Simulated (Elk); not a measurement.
Elk run on BaZrO₃ (Pm-3m, 5 atoms in the cell): self-consistent single point.

Method: LDA (PW92), all-electron FP-LAPW, Elk's shipped species files, default APW+lo basis (Elk).

```
BaZrO3
1.0
    4.21239     0.00000     0.00000
    0.00000     4.21239     0.00000
    0.00000     0.00000     4.21239
Ba Zr O
1 1 3
Direct
  0.00000   0.00000   0.00000
  0.50000   0.50000   0.50000
  0.50000   0.00000   0.50000
  0.00000   0.50000   0.50000
  0.50000   0.50000   0.00000
```

Reference input (self-consistent single point, DFT, PBEsol, all-electron FP-LAPW, Elk's shipped species files, default APW+lo basis): xctype = 22; rgkmax = 7; stype = 3; swidth = 0.00183747 Ha; ngridk = 8 8 8; rmtscf = 0.85. This run's input differs from it in these lines:

```diff
@@ -4,3 +4,3 @@
 xctype
-  22
+  3
```

Output (repeated stretches shortened):

```
│ Self-consistent loop started │
│ Loop number : 1 │
 total energy                :     -11960.1324056
│ Loop number : 2 │
 total energy                :     -11960.2035463
RMS change in Kohn-Sham potential (target) :   0.3498647399     (  0.1000000000E-05)
Absolute change in total energy (target)   :   0.7114073175E-01 (  0.1000000000E-03)
│ Loop number : 3 │
 total energy                :     -11960.0460908
RMS change in Kohn-Sham potential (target) :   0.2285559712     (  0.1000000000E-05)
Absolute change in total energy (target)   :   0.1396703141     (  0.1000000000E-03)
│ Loop number : 4 │
   [... lines left out ...]
Absolute change in total energy (target)   :   0.8210509477E-03 (  0.1000000000E-03)
│ Loop number : 15 │
 total energy                :     -11953.2519805
RMS change in Kohn-Sham potential (target) :   0.2353449212E-06 (  0.1000000000E-05)
Absolute change in total energy (target)   :   0.1458674069E-03 (  0.1000000000E-03)
│ Loop number : 16 │
 total energy                :     -11953.2519435
RMS change in Kohn-Sham potential (target) :   0.2810289446E-07 (  0.1000000000E-05)
Absolute change in total energy (target)   :   0.4722969607E-06 (  0.1000000000E-03)
Convergence targets achieved

│ Loop number : 17 │

Energies :
 Fermi                       :     0.298726914628
 total energy                :     -11953.2519442

Density of states at Fermi energy :   0.5443489018E-07
 (states/Hartree/unit cell)

Estimated indirect band gap :   0.1132156272
 from k-point     35 to k-point      1
Estimated direct band gap   :   0.1212916061
 at k-point      1

Charges :
 core                        :    70.00000000
 valence                     :    50.00000000
 interstitial                :    9.613304987
 muffin-tins (core leakage)
  species :    1 (Ba)
   atom    1                 :    52.68796031     (  0.1040503460E-03)
  species :    2 (Zr)
   atom    1                 :    36.94567730     (  0.4578442773E-04)
  species :    3 (O)
   atom    1                 :    6.917685800     (  0.2692133312E-06)
   atom    2                 :    6.917685800     (  0.2692133312E-06)
   atom    3                 :    6.917685800     (  0.2692133312E-06)
 total in muffin-tins        :    110.3866950
 total calculated charge     :    120.0091622
 total charge                :    120.0000000
 error                       :   0.9162207969E-02

│ Self-consistent loop stopped │
```

The run converged in 17 iterations. The count includes the last loop, which Elk runs after its targets are met. Against the reference run the gap on the mesh goes from 3.111 to 3.081 eV.

The starting cell comes from a database of computed structures (which also holds hypothetical and non-ambient phases and stackings), without a prior relaxation at this level. Values depend on the basis (sphere radii, cutoffs, local orbitals), which need not be converged.

Cost on one core of a shared machine: roughly 90 s.
